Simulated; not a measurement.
Base system: KF in the rock salt structure (space group Fm-3m, No. 225; a = 5.421 Å). Axes: x, y, z lie along the cube axes.

The values are results of PBE, no spin-orbit coupling, not measurements.

Strains are applied to the cell and any free atomic positions relax; under biaxial strain the out-of-plane vector relaxes too.

One change was made to it. Results:

The volume per atom drops by 0.74 Å³, from 19.91 Å³ to 19.17 Å³; the band gap grows by 0.17 eV (5.96 eV → 6.13 eV); the valence-band top at Γ (three highest levels, from the VBM) changes from 0.00, 0.00, 0.00 eV to 0.00, 0.00, -0.05 eV.

### Question
Which change produced these results?
A) biaxial strain −2.50 %, plane normal [001], relaxed out of plane
B) biaxial strain +1.50 %, plane normal [001], relaxed out of plane
C) biaxial strain −1.50 %, plane normal [001], relaxed out of plane
D) biaxial strain −3.00 %, plane normal [001], relaxed out of plane
E) biaxial strain −2.00 %, plane normal [001], relaxed out of plane

### Answer
A, biaxial strain −2.50 %, plane normal [001], relaxed out of plane. For comparison, the valence-band top at Γ in the other runs: biaxial strain −2.00 %, plane normal [001], relaxed out of plane gives 0.00, 0.00, -0.04 eV; biaxial strain −1.50 %, plane normal [001], relaxed out of plane gives 0.00, 0.00, -0.03 eV; biaxial strain +1.50 %, plane normal [001], relaxed out of plane gives 0.00, -0.03, -0.03 eV; biaxial strain −3.00 %, plane normal [001], relaxed out of plane gives 0.00, 0.00, -0.06 eV.

Stability against distortions was not tested.
